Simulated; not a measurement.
Start from ZnSe in the zinc blende structure (space group F-43m, No. 216; a = 5.6335 Å).

The other end (x = 1) is CdSe in the zinc blende structure (space group F-43m, No. 216): 28.12 Å³/atom, gap 0.48 eV.

Method: plane-wave PAW DFT at the PBEsol level (unnamed code 420 eV), no spin-orbit coupling.

For the base:

The band gap comes out as 1.24 eV and the gap character is direct at Γ.

Now apply this change: a fraction x = 0.333 of the Zn sites is given to Cd, ordered in a cell of 6 atoms (starting symmetry Imm2) and fully relaxed.

Starting cell:

```xyz
6
Lattice="0.0000 -2.8954 -2.8954 -5.7907 0.0000 0.0000 2.8954 5.7907 -2.8954" Properties=species:S:1:pos:R:3 pbc="T T T"
Se    -1.4477    -1.4477    -1.4477
Se    -1.4477     1.4477    -4.3431
Se    -4.3431     1.4477    -1.4477
Zn     0.0000     0.0000     0.0000
Zn     0.0000     2.8954    -2.8954
Cd    -2.8954     0.0000    -2.8954
```

**Question.** What does the calculation give for the band gap after the change?

**Answer.** The band gap shrinks by 0.37 eV, from 1.24 eV to 0.87 eV.

**Question.** What does the calculation give for the gap character after the change?

**Answer.** The gap character (in this cell's own zone, which can be folded) stays direct at Γ.

These are small ordered cells, not random alloys; other orderings at the same x differ. Stability against distortions was not tested. Labels are those of the standard path for the cell's own space group.
